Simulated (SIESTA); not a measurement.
Band structure of Pt₃Ti (P1, 4 atoms in the cell).

```
Pt3Ti
1.0
    3.92000     0.00000     0.00000
    0.00000     3.92000     0.00000
    0.00000     0.00000     3.92000
Ti Pt
1 3
Direct
  0.99370   0.01374   0.01280
  0.01022   0.48850   0.49204
  0.48836   0.01025   0.49282
  0.50772   0.48751   0.00234
```

Computed with GGA PBE, numerical atomic orbitals DZP, PseudoDojo PBE standard norm-conserving potentials (rewritten from UPF to PSML) (SIESTA 5.4.2).

Settings: XC.functional = GGA; XC.authors = PBE; potentials = PseudoDojo PBE standard; PAO.BasisSize = DZP; PAO.EnergyShift = 0.005 Ry; MeshCutoff = 350 Ry; kgrid.MonkhorstPack = 5 5 5; OccupationFunction = MP; OccupationMPOrder = 0; ElectronicTemperature = 100 meV; MaxSCFIterations = 150; SCF.Mixer.Method = Pulay; SCF.Mixer.Weight = 0.1; SCF.Mixer.History = 6.

The starting cell has typed, rounded lattice constants, without a prior relaxation at this level. Its atoms were displaced at random from the sites of space group no. 221. Spin-orbit coupling is off. Spin polarisation is off. Values carry the incompleteness of an atom-centred basis.

Levels in eV from the Fermi level, bands 30 to 35:
```csv
point,30,31,32,33,34,35
Γ,-0.06,-0.05,-0.03,1.20,1.27,1.81
X,-2.56,-2.43,-1.43,-0.18,-0.13,0.01
M,-3.01,-2.34,-2.31,-2.20,0.26,0.29
R,-0.73,-0.66,-0.57,-0.48,-0.39,-0.33
```

Bands cross the Fermi level along this path, so the cell is metallic at this level.

Higher empty bands are left out: an atom-centred basis made for the valence describes them poorly.
